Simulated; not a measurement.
A periodic cell of Mo (bcc) whose third vector is tilted, so that it holds one planar fault; atoms relaxed along the normal.

```yaml
crystal:
  lattice:
    - [3.16109, 0.00000, 0.00000]
    - [0.00000, 3.16109, 0.00000]
    - [1.05370, 0.00000, 15.80547]
  atoms:
    - { symbol: Mo, position: [0.68667, 0.00000, 0.94000] }
    - { symbol: Mo, position: [0.48000, 0.50000, 0.06000] }
    - { symbol: Mo, position: [0.94867, 0.00000, 0.15398] }
    - { symbol: Mo, position: [0.41522, 0.50000, 0.25434] }
    - { symbol: Mo, position: [0.88287, 0.00000, 0.35138] }
    - { symbol: Mo, position: [0.34961, 0.50000, 0.45118] }
    - { symbol: Mo, position: [0.81706, 0.00000, 0.54882] }
    - { symbol: Mo, position: [0.28379, 0.50000, 0.64862] }
    - { symbol: Mo, position: [0.75145, 0.00000, 0.74566] }
    - { symbol: Mo, position: [0.21799, 0.50000, 0.84602] }
```

k-points: Γ-centred 13×13×3 mesh; occupations: Fermi-Dirac, 0.10 eV; spin polarisation not allowed. No spin-orbit coupling.

By how much is the crystal slipped, and what fault energy does PBE give against the unslipped cell?

On the {100} plane the upper crystal moved by 4/12 of <100>, a shift of (1.05, 0.00) Å; the fault energy is 2190 mJ/m² at the held height of the stack.
